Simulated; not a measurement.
Start from PbI$_{2}$ in the CdI2 type structure (space group P-3m1, No. 164; a = 4.560 Å, c = 7.056 Å). Axes: x lies along a and z along c of the hexagonal cell.

Level of theory: r2SCAN+rVV10, PAW, cutoff 500 eV, without spin-orbit coupling, earlier PAW set.

Base values:

| Property | Result |
|---|---|
| Band gap | 2.59 eV |

The change: biaxial strain −0.34 %, plane normal [001], relaxed out of plane (Cartesian); in-plane vectors clamped, the third vector and the atoms free.

Estimate the effect on the band gap.

The band gap stays 2.59 eV.

Predict the new out-of-plane strain.

The out-of-plane strain is +0.27 %.

With I and Pb present, leaving out spin-orbit coupling can change the band edges. Stability against distortions was not tested.
